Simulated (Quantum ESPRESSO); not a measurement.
**Variants of one calculation on Ba2H3I (P-3m1, 6 atoms in the cell)**

```
CELL_PARAMETERS angstrom
      4.44567     0.00000     0.00000
     -2.22284     3.85006     0.00000
      0.00000     0.00000     7.95716
ATOMIC_POSITIONS crystal
  Ba 0.66667 0.33333 0.68472
  Ba 0.33333 0.66667 0.31528
  H  0.66667 0.33333 0.35610
  H  0.33333 0.66667 0.64390
  H  0.00000 0.00000 0.50000
  I  0.00000 0.00000 0.00000
```

Base run A: PBEsol, PseudoDojo standard norm-conserving (PBESOL) pseudopotentials run with Quantum ESPRESSO, self-consistent single point.

Its settings: ecutwfc = 75 Ry; occupations = fixed; potentials = {Ba: Ba.upf, H: H.upf, I: I.upf}; K_POINTS = automatic 6 6 3 0 0 0; nbnd = 17; conv_thr = 1e-08 Ry; mixing_beta = 0.7.

The starting cell comes from a database of computed structures (which also holds hypothetical and non-ambient phases and stackings), without a prior relaxation at this level. Its lattice was rescaled by a random factor within 2.5 % of one. Spin-orbit coupling is off.

ΔF is the free energy per atom less that of run A. 

Runs G sample the zone with one or two k-points, far too few for so small a cell.

Runs:
- B: occupations: fixed → tetrahedra_opt; nbnd: 17 → default
- C: K_POINTS: automatic 6 6 3 0 0 0 → automatic 6 6 3 0 0 1
- D: 2 x 1 x 1 supercell, mesh divided to match; nbnd: 17 → 32; K_POINTS: automatic 6 6 3 0 0 0 → automatic 3 6 3 0 0 0
- E: conv_thr: 1e-08 Ry → 7.3e-12 Ry
- F: mixing_ndim: default → 16
- G: K_POINTS: automatic 6 6 3 0 0 0 → gamma
- H: mixing_beta: 0.7 → 0.5
- I: conv_thr: 1e-08 Ry → 1e-13 Ry

```
run  ΔF (meV/atom)  pressure (GPa)  largest force (eV/Å)  gap on the mesh (eV)  k-points  valence electrons
---  -------------  --------------  --------------------  --------------------  --------  -----------------
A             0.00           -0.39                 0.031                 2.225        17                 30
B             0.00           -0.39                 0.032                 2.225        17                 30
C             0.00           -0.39                 0.032                 2.072        17                 30
D             0.00           -0.39                 0.032                 2.225        20                 60
E             0.00           -0.39                 0.032                 2.225        17                 30
F             0.00           -0.39                 0.031                 2.225        17                 30
G            680.9            8.49                 0.839                 2.302         1                 30
H             0.00           -0.39                 0.032                 2.225        17                 30
I             0.00           -0.39                 0.032                 2.225        17                 30
```

Run G against A: The free energy rises by 681 meV/atom, the pressure goes from -0.39 to 8.49 GPa, the largest force goes from 0.031 to 0.839 eV/Å and the gap on the mesh goes from 2.225 to 2.302 eV.

Run E against A: The free energy is nearly the same (within 1 meV/atom), the pressure stays at -0.39 GPa, the largest force moves little (0.031 to 0.032 eV/Å) and the gap on the mesh stays at 2.225 eV.

Run I against A: The free energy stays essentially unchanged (within 1 meV/atom), the pressure stays at -0.39 GPa, the largest force hardly changes (0.031 to 0.032 eV/Å) and the gap on the mesh stays at 2.225 eV.
